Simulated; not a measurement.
## Electron-phonon data for NbAs (Pm-3m)

Input:

```
NbAs
1.0
    3.18169     0.00000     0.00000
    0.00000     3.18169     0.00000
    0.00000     0.00000     3.18169
Nb As
1 1
Direct
  0.00000   0.00000   0.00000
  0.50000   0.50000   0.50000
```

These are PBEsol, DFPT electron-phonon coupling, linearised Boltzmann equation (plane waves, PAW, scalar-relativistic) values and carry that method's errors. Geometry: relaxed with this functional, without spin-orbit coupling.

```json
{
  "resistivity at 300 K": "23 μΩ·cm",
  "resistivity at 77 K": "3.1 μΩ·cm",
  "electron mean free path at 300 K (weighted by the current that each state carries)": "6.2 nm",
  "drude_plasma_energy": "5.0 eV",
  "Hall coefficient at 300 K": "-27 ×10⁻¹¹ m³/C"
}
```

A metal at this level (no band gap). Only scattering by harmonic phonons is included (no impurities, grain boundaries, electron-electron scattering or thermal expansion). Spin-orbit coupling is left out. The squared frequency of the phonon mode least converged on the k mesh is uncertain by about 17 %. Halving the electron mesh (28x28x28) moves the resistivity by up to 3 % at 300 K, the mean free path by up to 7 %. Smearing 0.20 eV; phonons on a 4x4x4 q mesh, which this run doesn't test and which matters most at low temperature.

This CsCl-type cell (Pm-3m) is a hypothetical structure, generated from a prototype. Real NbAs is a tetragonal semimetal (I4₁md), to which these values don't apply.
